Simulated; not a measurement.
Structures of equal composition on the (111) surface of silicon: Ge on one of 1 atoms of the third shell, Cl on every dangling bond; Ge on all surface atoms, Cl on every dangling bond; Ge on all atoms bonded under the surface atoms, Cl on every dangling bond. The slabs share one bottom face, and each structure is named by its start. These are constructed structures in small cells; real faces may alloy, dewet or reconstruct in larger ones, and not all known structures of the face are among them. Slabs of about 12 Å, Fermi-Dirac smearing of 0.025 eV. Bottom of the slabs: built like the top, H on every dangling bond, free. Relaxed from the named starts with such symmetry as they have, on meshes of like density; energies extrapolated to zero smearing; spin only where a row says so; no spin-orbit coupling, no U. Brackets mark spin-polarised runs, whose order is one that fits the cell.

Calculation: PBE (plane waves to 420 eV, PAW).

Q: Order them by energy per 1x1 cell (lowest first) at the level PBE.

A: Ge on all atoms bonded under the surface atoms, Cl on every dangling bond (0.000 eV, gap 0.76 eV on the mesh), Ge on one of 1 atoms of the third shell, Cl on every dangling bond (0.018 eV, gap 0.87 eV on the mesh), Ge on all surface atoms, Cl on every dangling bond (0.367 eV, gap 0.70 eV on the mesh)
